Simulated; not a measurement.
## BeO: pressure series

The parent structure is BeO in the wurtzite structure (space group P6_3mc, No. 186; a = 2.712 Å, c = 4.405 Å).

Cell and atoms are relaxed at each pressure.

Levels (PAW): PBE (420 eV, scalar-relativistic without spin-orbit coupling); r2SCAN (500 eV, without spin-orbit coupling).

The base cell above is that of PBE; each level relaxes its own structures.

```tsv
case	lattice parameter a, PBE	lattice parameter a, r2SCAN
pressure −2 GPa	2.721 Å	2.699 Å
pressure −1 GPa	2.716 Å	…
pressure 0.3 GPa	2.711 Å	2.689 Å
pressure 0.7 GPa	2.709 Å	2.688 Å
pressure 1.5 GPa	2.705 Å	2.685 Å
pressure 3 GPa	2.699 Å	…
pressure 5 GPa	2.691 Å	2.671 Å
pressure 7.5 GPa	2.682 Å	…
pressure 10 GPa	2.672 Å	…
```

**Question.** Some entries are withheld; estimate them.

**Answer.** 
- pressure −1 GPa, lattice parameter a, r2SCAN: 2.695 Å
- pressure 3 GPa, lattice parameter a, r2SCAN: 2.679 Å
- pressure 7.5 GPa, lattice parameter a, r2SCAN: 2.662 Å
- pressure 10 GPa, lattice parameter a, r2SCAN: 2.654 Å

PBE lies above r2SCAN in every row, by 0.018 Å to 0.022 Å. They put the cases in the same order.

Load acts through the strain it causes; cell and atoms are relaxed under it. Whether these cells are dynamically stable was not tested. Competing high-pressure phases were not computed.
